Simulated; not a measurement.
Pb-slab (1×1) on HfS2 (1×1), started at antiparallel, shifted by (2/3,1/3) (HfS2 octahedral (1T); facing atoms over hollows or bridges; layers strained to one cell); the local minimum reached from a spacing of 2.9 Å, and another start can end elsewhere

All values below come from PBE+D3(BJ) (plane waves to 420 eV, PAW). No spin–orbit coupling; with elements this heavy it can move edges by tenths of an eV. Its k-point mesh 15×15×1, Fermi–Dirac width 0.05 eV. A dipole correction is on.

```
Quantity                                                                                                                     Value
---------------------------------------------------------------------------------------------------------------  -----------------
gap between facing atomic planes                                                                                            2.95 Å
step of the vacuum level across the stack (top less bottom)                                                               -1.15 eV
in-plane strain of Pb-slab against the same thin slab relaxed alone                                                         +4.2 %
interaction energy of the frozen layers                                                                               -33.1 meV/Å²
interaction energy without the D3 term at this geometry                                                                -4.5 meV/Å²
work functions of the lower and upper faces                                                                       5.10 and 3.95 eV
electron and hole barriers of HfS2, by shifting the isolated sheet's edges rigidly with the potential inside it  -0.02 and 1.18 eV
work function of the free Pb-slab face                                                                                     3.87 eV
electron barrier by the Schottky–Mott rule, from the layers frozen as in the stack                                        -1.37 eV
```

```
CELL_PARAMETERS angstrom
      3.61773     0.00000     0.00000
     -1.80887     3.13305     0.00000
      0.00000     0.00000    32.39100
ATOMIC_POSITIONS crystal
  S  0.66667 0.33333 0.27836
  Hf 0.00000 0.00000 0.32283
  S  0.33333 0.66667 0.36896
  Pb 0.66667 0.33333 0.46010
  Pb 0.33333 0.66667 0.54461
  Pb 0.00000 0.00000 0.63165
  Pb 0.66667 0.33333 0.71947
```
